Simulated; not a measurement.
The reference is BN in the h-BN type structure (space group P6_3/mmc, No. 194; a = 2.506 Å, c = 6.615 Å; layered, stacked along the Cartesian z axis).

(Cell as relaxed with PBE-D3(BJ).)

Levels (PAW): PBE-D3(BJ) (420 eV, no SOC); r2SCAN+rVV10 (500 eV, no spin-orbit coupling).

Each level relaxes its own structure. Band edges are read on a Γ-centred 15 × 15 × 5 k-mesh, so their positions are those of mesh points and only as fine as the mesh.

```json
[
 {"quantity": "volume per atom", "PBE-D3(BJ)": "9.00 Å³", "r2SCAN+rVV10": "…"},
 {"quantity": "lattice parameter a", "PBE-D3(BJ)": "2.506 Å", "r2SCAN+rVV10": "…"},
 {"quantity": "lattice parameter c", "PBE-D3(BJ)": "6.615 Å", "r2SCAN+rVV10": "…"},
 {"quantity": "band gap", "PBE-D3(BJ)": "4.24 eV", "r2SCAN+rVV10": "…"},
 {"quantity": "gap character", "PBE-D3(BJ)": "indirect, k = (0.267, 1/3, 0) in the run's primitive reciprocal basis → M", "r2SCAN+rVV10": "…"}
]
```

Task: Predict the r2SCAN+rVV10 column.

Result: 
- volume per atom, r2SCAN+rVV10: 8.83 Å³
- lattice parameter a, r2SCAN+rVV10: 2.501 Å
- lattice parameter c, r2SCAN+rVV10: 6.526 Å
- band gap, r2SCAN+rVV10: 4.74 eV
- gap character, r2SCAN+rVV10: indirect, k = (0.267, 1/3, 0) in the run's primitive reciprocal basis → M

PBE-D3(BJ)'s volume per atom lies 0.162 Å³ above r2SCAN+rVV10's (1.8 %); PBE-D3(BJ)'s lattice parameter a lies 0.0059 Å above r2SCAN+rVV10's (0.2 %); PBE-D3(BJ)'s lattice parameter c lies 0.089 Å above r2SCAN+rVV10's (1.4 %); PBE-D3(BJ)'s band gap lies 0.50 eV below r2SCAN+rVV10's; the two agree on the gap character. Neither level is exact; r2SCAN+rVV10 is the comparison here, not a measurement.

Stability against distortions was not tested.
